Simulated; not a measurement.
TeO2 (Pbca, No. 61), relaxed (plane waves) with several semilocal functionals. Each gives its own volume and its own bulk modulus:

```tsv
level	V0 (Å³/atom)	bulk modulus B0 (GPa)	ln V0	ln B0
LDA	14.304	49.76	2.6605	3.9072
PBEsol	15.169	32.19	2.7193	3.4717
PBE	16.759	16.06	2.8189	2.7763
```

Fit a straight line to ln B0 against ln V0. What does it predict for r²SCAN, whose volume is 15.925 Å³/atom?

With x = ln V0 and y = ln B0: means 2.73290 and 3.38507; Σ(Δx Δy) = -0.09133, Σ(Δx²) = 0.01282, so the slope is -7.12. At x = 2.7679 the line gives y = 3.38507 + (-7.12) × (2.7679 − 2.73290) = 3.1359, or 23.01 GPa. The run with r²SCAN gives 25.15 GPa, +9.3 % from the line. The rows used scatter about it by up to 1.0 %, while the largest value lies 210 % above the smallest.

The program's density-functional and Hartree–Fock values are scalar-relativistic unless marked +SOC, with PAW data made under PBE.

The program is a quantum-chemistry and plane-wave code.
